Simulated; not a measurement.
Cu on monolayer 1H WS2, one in a 3x3 cell, energies for each (79.2 Å²). Energies are against an atom of fcc Cu, without zero-point or thermal terms; each row is named by its start.

Host crystal: monolayer 1H WS2, with a band gap (PBE, scalar-relativistic without spin-orbit coupling).

All values below come from PBE (plane waves to 420 eV, PAW).

Which site binds most strongly?
A. over W at depth 1.6 Å
B. hollow S-S-S
C. top S

A, over W at depth 1.6 Å. Adsorption energies: over W at depth 1.6 Å 2.48 eV; hollow S-S-S 2.58 eV; top S 2.86 eV.
